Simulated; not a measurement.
# KF: response to strain

Take KF in the rock salt structure (space group Fm-3m, No. 225; a = 5.307 Å) as the base. Axes: x, y, z lie along the cube axes.

Strains are applied to the cell and any free atomic positions relax.

Calculations: PBEsol, no spin-orbit coupling.

Notes on the quantities. pressure: mean of the normal stresses, compression positive; energy relative to the base: free energy F.

```
change                        pressure  energy relative to the base  volume per atom  band gap
---------------------------  ---------  ---------------------------  ---------------  --------
base                         -0.01 GPa                   0 meV/atom         18.68 Å³   6.15 eV
tensor shear ε_xy = +0.86 %  -0.01 GPa                +0.3 meV/atom         18.68 Å³   6.14 eV
tensor shear ε_xy = +0.57 %  -0.01 GPa                +0.1 meV/atom         18.68 Å³   6.15 eV
tensor shear ε_xy = +2.00 %  -0.02 GPa                +1.3 meV/atom         18.67 Å³   6.13 eV
tensor shear ε_xy = +1.71 %  -0.01 GPa                +0.9 meV/atom         18.68 Å³   6.13 eV
tensor shear ε_xy = +1.14 %  -0.01 GPa                          [?]         18.68 Å³   6.14 eV
tensor shear ε_xy = +1.43 %  -0.01 GPa                +0.7 meV/atom         18.68 Å³   6.14 eV
tensor shear ε_xy = +0.29 %  -0.01 GPa                 0.0 meV/atom         18.68 Å³   6.15 eV
```

Some entries are withheld; estimate them.


- tensor shear ε_xy = +1.14 %, energy relative to the base: +0.4 meV/atom

No phonon test of stability was made.
